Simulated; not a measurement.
Start of a relaxation of SnC 2H (hh) (in a parent form that need not be the stable one):

```yaml
crystal:
  lattice:
    - [3.61332, 0.00000, 0.00000]
    - [-1.80666, 3.12922, 0.00000]
    - [0.00000, 0.00000, 5.90052]
  atoms:
    - { symbol: Sn, position: [0.00000, 0.00000, 0.00000] }
    - { symbol: C, position: [0.00000, 0.00000, 0.37500] }
    - { symbol: Sn, position: [0.33333, 0.66667, 0.50000] }
    - { symbol: C, position: [0.33333, 0.66667, 0.87500] }
```

Level of theory: PBE (plane waves to 420 eV, PAW). Spin–orbit coupling is left out. Its k-point mesh 9×9×5, Fermi–Dirac width 0.01 eV.

Held fixed: nothing of the cell; free forces relaxed under 0.01 eV/Å.

Question: What does it relax into, and how much energy is released?

Answer: The energy falls by 0.007 eV, and the end has space group P6_3mc, which the start had and the run cannot lower.

```yaml
crystal:
  lattice:
    - [3.59126, 0.00000, 0.00000]
    - [-1.79563, 3.11012, 0.00000]
    - [0.00000, 0.00000, 5.87936]
  atoms:
    - { symbol: Sn, position: [0.00000, 0.00000, 0.99969] }
    - { symbol: C, position: [0.00000, 0.00000, 0.37531] }
    - { symbol: Sn, position: [0.33333, 0.66667, 0.49969] }
    - { symbol: C, position: [0.33333, 0.66667, 0.87531] }
```
